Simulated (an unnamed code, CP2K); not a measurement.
An unnamed-code input for a self-consistent single point of NiPtF₆ (R-3, 8 atoms in the cell) (DFT, PBEsol, plane waves, PAW files made with PBE):

Unnamed-code input:
```yaml
crystal:
  lattice:
    - [2.402024, 1.386809, 4.450866]
    - [-2.402024, 1.386809, 4.450866]
    - [0.000000, -2.773619, 4.450866]
  atoms:
    - { symbol: Ni, position: [0.000000, 0.000000, 0.000000], spin: 2.0 }
    - { symbol: Pt, position: [0.500000, 0.500000, 0.500000] }
    - { symbol: F, position: [0.903880, 0.252590, 0.593110] }
    - { symbol: F, position: [0.096120, 0.747410, 0.406890] }
    - { symbol: F, position: [0.593110, 0.903880, 0.252590] }
    - { symbol: F, position: [0.406890, 0.096120, 0.747410] }
    - { symbol: F, position: [0.252590, 0.593110, 0.903880] }
    - { symbol: F, position: [0.747410, 0.406890, 0.096120] }
kpoints:
  mp_grid: { grid: [4, 4, 4] }
hamiltonian:
  xc: pbesol
  pseudopotentials: { paw: { folder: ./paw }, kind: paw }
magnetization:
  spin_polarized: true
scf:
  occupations: { method: fermi_dirac, width: 0.02 eV }
output:
  forces: true
  eigenvalues: true
  stress: true
```

Problem. Write the same calculation as an input for CP2K.

Solution. This is the input that was run; spellings and numerical settings could be chosen otherwise.

```
&GLOBAL
  PROJECT niptf6
  RUN_TYPE ENERGY_FORCE
  PRINT_LEVEL MEDIUM
&END GLOBAL
&FORCE_EVAL
  METHOD Quickstep
  STRESS_TENSOR ANALYTICAL
  &DFT
    BASIS_SET_FILE_NAME BASIS_MOLOPT
    POTENTIAL_FILE_NAME GTH_POTENTIALS
    UKS T
    MULTIPLICITY 3
    &QS
      METHOD GPW
      EPS_DEFAULT 1E-10
    &END QS
    &MGRID
      CUTOFF 600
      REL_CUTOFF 50
      NGRIDS 5
    &END MGRID
    &SCF
      SCF_GUESS ATOMIC
      EPS_SCF 1E-6
      MAX_SCF 100
      ADDED_MOS 13 13
      &DIAGONALIZATION
        ALGORITHM STANDARD
      &END DIAGONALIZATION
      &MIXING
        METHOD BROYDEN_MIXING
        ALPHA 0.2
        NBUFFER 12
        BETA 1.5
      &END MIXING
      &SMEAR ON
        METHOD FERMI_DIRAC
        ELECTRONIC_TEMPERATURE [K] 232.09
      &END SMEAR
    &END SCF
    &KPOINTS
      SCHEME MONKHORST-PACK 4 4 4
      GAMMA_CENTERED T
    &END KPOINTS
    &XC
      &XC_FUNCTIONAL
        &PBE
          PARAMETRIZATION PBESOL
        &END PBE
      &END XC_FUNCTIONAL
    &END XC
    &PRINT
      &MO
        EIGENVALUES T
        OCCUPATION_NUMBERS T
        NDIGITS 8
        FILENAME mo
        &EACH
          QS_SCF 0
        &END EACH
        ADD_LAST NUMERIC
      &END MO
      &MULLIKEN ON
      &END MULLIKEN
    &END PRINT
  &END DFT
  &SUBSYS
    &CELL
      A 5.24434600 0.00000000 0.00000000
      B 3.04398800 4.27051500 0.00000000
      C 3.04398800 1.56839700 3.97208200
      PERIODIC XYZ
    &END CELL
    &COORD
      SCALED
      Ni       0.00000000     0.00000000     0.00000000
      Pt       0.50000000     0.50000000     0.50000000
      F        0.90388000     0.25259000     0.59311000
      F        0.09612000     0.74741000     0.40689000
      F        0.59311000     0.90388000     0.25259000
      F        0.40689000     0.09612000     0.74741000
      F        0.25259000     0.59311000     0.90388000
      F        0.74741000     0.40689000     0.09612000
    &END COORD
    &KIND Ni
      BASIS_SET DZVP-MOLOPT-SR-GTH
      POTENTIAL GTH-PBE-q18
      MAGNETIZATION 2
    &END KIND
    &KIND Pt
      BASIS_SET DZVP-MOLOPT-SR-GTH
      POTENTIAL GTH-PBE-q18
    &END KIND
    &KIND F
      BASIS_SET DZVP-MOLOPT-SR-GTH
      POTENTIAL GTH-PBE-q7
    &END KIND
  &END SUBSYS
  &PRINT
    &FORCES ON
    &END FORCES
    &STRESS_TENSOR ON
    &END STRESS_TENSOR
  &END PRINT
&END FORCE_EVAL
```

Basis settings and potentials, where a program has them, do not carry over. This input uses DFT PBEsol, GPW, DZVP-MOLOPT-SR-GTH basis, GTH-PBE potentials (GTH_POTENTIALS).

The starting cell comes from a database of computed structures (which also holds hypothetical and non-ambient phases and stackings), without a prior relaxation at this level. For this run, on top of that: lattice scaled by 0.98.
